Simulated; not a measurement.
Start from Bi$_{2}$Te$_{3}$ in the Bi2Te3 type structure (space group R-3m, No. 166; a = 4.3945 Å, c = 31.3843 Å (hexagonal axes)).

Calculations: r2SCAN+rVV10 (PAW; 500 eV plane waves; no SOC).

For the base:

* **Shortest interatomic distance**: 3.061 Å
* **Band gap**: 0.68 eV
* **c/a ratio**: 7.142
* **Gap character**: direct at Γ

Modification: As takes the place of Bi on all its sites; the structure is relaxed again.

Tabulated Pauling electronegativity and covalent radius: Bi 2.02, 1.48 Å; As 2.18, 1.19 Å.

Problem. Predict the new shortest interatomic distance.

Solution. The shortest interatomic distance falls by 0.233 Å, from 3.061 Å to 2.828 Å.

Problem. Estimate the effect on the band gap.

Solution. The band gap falls by 0.37 eV to 0.31 eV.

Problem. What does the calculation give for the c/a ratio after the change?

Solution. The c/a ratio increases by 0.1947 to 7.336.

Problem. What does the calculation give for the gap character after the change?

Solution. The gap character changes from direct at Γ to direct at k = (0.300, 0.400, 0.400) in the run's primitive reciprocal basis, a point of the 10 × 10 × 10 mesh; the true band edges may lie beside it.

Spin-orbit coupling, missing from these runs, inverts the band edges of Bi$_{2}$Te$_{3}$ at Γ and strongly changes its gap, so the gaps and their change hold only without it. No phonon test of stability was made. As$_{2}$Te$_{3}$ in this structure is the known metastable β phase; the stable α phase is monoclinic.
